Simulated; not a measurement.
## A computed series for NaF: response to strain

Take NaF in the rock salt structure (space group Fm-3m, No. 225; a = 4.7012 Å) as the base.

Strains are applied to the cell and any free atomic positions relax.

Computed with PBE/PAW, scalar-relativistic without spin-orbit coupling.

Notes on the quantities. energy relative to the base: free energy F.

| variant | energy relative to the base | volume per atom | width of the top valence band |
|---|---|---|---|
| base | 0 meV/atom | 12.99 Å³ | 0.53 eV |
| isotropic strain −3.00 % | +16 meV/atom | 11.85 Å³ | 0.61 eV |
| isotropic strain −1.50 % | +3.9 meV/atom | 12.41 Å³ | 0.57 eV |
| isotropic strain −1.00 % | +1.7 meV/atom | 12.60 Å³ | 0.56 eV |
| isotropic strain −0.50 % | +0.4 meV/atom | 12.79 Å³ | 0.54 eV |
| isotropic strain +0.50 % | +0.4 meV/atom | 13.18 Å³ | 0.52 eV |
| isotropic strain +1.00 % | +1.6 meV/atom | 13.38 Å³ | 0.51 eV |
| isotropic strain +1.50 % | +3.5 meV/atom | 13.58 Å³ | 0.50 eV |
| isotropic strain +2.50 % | +9.3 meV/atom | 13.99 Å³ | 0.48 eV |
| isotropic strain +3.00 % | +13 meV/atom | 14.19 Å³ | 0.47 eV |

The levels and masses belong to the bands next to the band gap. No phonon test of stability was made.
